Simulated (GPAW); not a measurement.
GPAW 25.7.0, DFT, PBE, plane waves, PAW datasets of gpaw-data 1.0.1: TiPbO3 (from the phase in space group 221, mp-19845) (O3TiPb), 5 atoms, spin-polarised from a ferromagnetic start (1 μB on Ti), ending non-magnetic. Basis and mesh were picked for this test and aren't claimed converged.

| Quantity | Value |
|---|---|
| cell | 3.97, 3.97, 3.97 Å; 90, 90, 90° |
| task | scf |
| mode.name | pw |
| mode.ecut | 500 eV |
| xc | PBE |
| k mesh | 4×4×4 |
| kpts.gamma | true |
| occupations.name | fermi-dirac |
| occupations.width | 0.02 eV |
| convergence.density (electrons an electron) | 1e-05 |
| maxiter | 150 |
| parallel.kpt | 2 |
| parallel.band | 1 |
| parallel.domain | 1 |
| parallel.sl_auto | false |
| parallel.augment_grids | true |
| eigensolver.name | dav (default) |
| eigensolver.niter | 2 (default) |
| convergence.eigenstates (eV² an electron) | 4e-08 (default) |
| convergence.energy (eV an electron) | 0.0005 (default) |
| k-points after symmetry (for each spin) | 10 |
| bands | 31 |
| electrons | 44 |
| plane waves | 1622 |
| coarse grid | 21*21*21 |
| symmetry operations | 48 |

One run each.

All on 2 ranks. Base settings, kept where nothing else is said: mixer.beta = 0.05 (default), mixer.nmaxold = 5 (default), mixer.weight = 50 (default), mixer.backend = pulay (default), mixer.method = difference (default). The settings tried:
- mixer.beta = 0.4, mixer.nmaxold = 8, mixer.backend = broyden
- mixer.backend = fft
- mixer.beta = 0.4, mixer.nmaxold = 8, mixer.weight = 1
- mixer.beta = 0.2, mixer.backend = broyden
- mixer.beta = 0.1, mixer.nmaxold = 10
- mixer.beta = 0.2, mixer.backend = fft
- mixer.beta = 0.1, mixer.nmaxold = 1
- mixer.backend = broyden
- mixer.beta = 0.6, mixer.nmaxold = 8, mixer.weight = 1
- mixer.beta = 0.02, mixer.weight = 100
- the base settings
- mixer.method = sum
- mixer.beta = 0.1, mixer.nmaxold = 3, mixer.weight = 1
- mixer.beta = 0.3, mixer.nmaxold = 3, mixer.weight = 1

Name the extremes by SCF iterations: fewest, most, and any that don't converge.

Fewest SCF iterations, with those close behind: mixer.beta = 0.4, mixer.nmaxold = 8, mixer.weight = 1 (12); mixer.beta = 0.3, mixer.nmaxold = 3, mixer.weight = 1 (14); mixer.beta = 0.6, mixer.nmaxold = 8, mixer.weight = 1 (14); mixer.beta = 0.4, mixer.nmaxold = 8, mixer.backend = broyden (15). Most among those that reach the base run's result: mixer.beta = 0.1, mixer.nmaxold = 1 (84). All converged. Converged, but to another result than the base run: mixer.beta = 0.02, mixer.weight = 100 (off by energy 2.4 meV/atom, site moments under 0.001 μB; the energy is the higher one).

```
setting                                                       SCF iterations           end
------------------------------------------------------------  --------------  ------------
mixer.beta = 0.4, mixer.nmaxold = 8, mixer.weight = 1                     12     converged
mixer.beta = 0.3, mixer.nmaxold = 3, mixer.weight = 1                     14     converged
mixer.beta = 0.6, mixer.nmaxold = 8, mixer.weight = 1                     14     converged
mixer.beta = 0.4, mixer.nmaxold = 8, mixer.backend = broyden              15     converged
mixer.beta = 0.2, mixer.backend = broyden                                 17     converged
mixer.beta = 0.1, mixer.nmaxold = 10                                      18     converged
mixer.beta = 0.2, mixer.backend = fft                                     19     converged
mixer.beta = 0.1, mixer.nmaxold = 3, mixer.weight = 1                     21     converged
mixer.backend = fft                                                       23     converged
the base settings                                                         24     converged
mixer.method = sum                                                        28     converged
mixer.backend = broyden                                                   34     converged
mixer.beta = 0.02, mixer.weight = 100                                     65  other result
mixer.beta = 0.1, mixer.nmaxold = 1                                       84     converged
```
